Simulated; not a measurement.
A computed series for CdI2: response to strain

Consider CdI$_{2}$ in the CdI2 type structure (space group P-3m1, No. 164; a = 4.242 Å, c = 6.825 Å; layered, stacked along the Cartesian z axis). Axes: x lies along a and z along c of the hexagonal cell.

Strains are applied to the cell and any free atomic positions relax; under biaxial strain the out-of-plane vector relaxes too; under stress the whole cell relaxes.

The values are results of PBE-D3(BJ)/PAW, no spin-orbit coupling, earlier PAW set, not measurements.

Notes on the quantities. pressure: mean of the normal stresses, compression positive. Band gaps and the positions of the band edges are read on a Γ-centred 9 × 9 × 5 k-mesh or, in some rows, at points on high-symmetry lines outside that mesh, so the true edges may lie between the sampled points.

```tsv
case	pressure	band gap	smallest direct gap	gap character
base	0.00 GPa	2.30 eV	2.57 eV	indirect, k = (0, 0.111, -0.200) in the run's primitive reciprocal basis → k = (0, 0.444, 0.400) in the run's primitive reciprocal basis
biaxial strain −0.58 %, plane normal [001], relaxed out of plane	0.21 GPa	2.26 eV	2.62 eV	indirect, k = (0, 0.111, 0.200) in the run's primitive reciprocal basis → k = (0, 0.444, -0.400) in the run's primitive reciprocal basis
biaxial strain −0.57 %, plane normal [001], relaxed out of plane	0.20 GPa	2.27 eV	2.62 eV	indirect, k = (0, 0.111, 0.200) in the run's primitive reciprocal basis → k = (0, 0.444, -0.400) in the run's primitive reciprocal basis
biaxial strain +4.29 %, plane normal [001], relaxed out of plane	-1.23 GPa	1.96 eV	–	direct at Γ
uniaxial strain ε_xx = −4.42 %	1.14 GPa	2.01 eV	2.56 eV	indirect, A → k = (0.444, 0, -0.400) in the run's primitive reciprocal basis
uniaxial strain ε_xx = −1.76 %	0.41 GPa	2.19 eV	2.60 eV	indirect, k = (0, 0.111, -0.200) in the run's primitive reciprocal basis → k = (0.444, 0, -0.400) in the run's primitive reciprocal basis
uniaxial strain ε_yy = +5.33 %	-0.97 GPa	2.24 eV	2.30 eV	indirect, Γ–M₂ (33 % along) → Γ
uniaxial strain ε_zz = +2.33 %	-0.26 GPa	2.30 eV	2.57 eV	indirect, k = (0, 0.111, -0.200) in the run's primitive reciprocal basis → k = (0, 0.444, 0.400) in the run's primitive reciprocal basis
uniaxial stress, 0.5 GPa tension along x	–	2.27 eV	2.49 eV	indirect, L₂–Γ (67 % along) → k = (0, 0.444, 0.400) in the run's primitive reciprocal basis
uniaxial stress, 1 GPa compression along x	–	2.14 eV	2.55 eV	indirect, k = (0, 0.111, -0.200) in the run's primitive reciprocal basis → k = (0.444, 0, -0.400) in the run's primitive reciprocal basis
```

Spin-orbit coupling, missing from the scalar runs, can matter with I. Stability under load was not tested beyond the relaxation. k-point labels follow each cell's own Brillouin zone.
